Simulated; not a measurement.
# A computed series for InAs: thickness series

Base system: InAs in the zinc blende structure (space group F-43m, No. 216; a = 6.187 Å). Axes: x, y, z lie along the cube axes.

Free-standing slabs (2 atom(s) a layer) normal to [110] with 15 Å of vacuum; in-plane cell held at bulk.

Calculations: PBE, no spin-orbit coupling, earlier PAW set.

Computed cases, in order: 1 layer; 2 layers; 3 layers; 4 layers; 5 layers; 6 layers; 7 layers.

Task: Between which two neighbouring cases does the band gap open or close?

Result: Between 1 layer (zero) and 2 layers (1.50 eV). The whole series: 1 layer: zero; 2 layers: 1.50 eV; 3 layers: 0.55 eV; 4 layers: 0.79 eV; 5 layers: 0.58 eV; 6 layers: 0.50 eV; 7 layers: 0.39 eV.

Stability against distortions was not tested. All final runs are without spin polarisation. The zero or small gap of InAs can change with the level of theory.
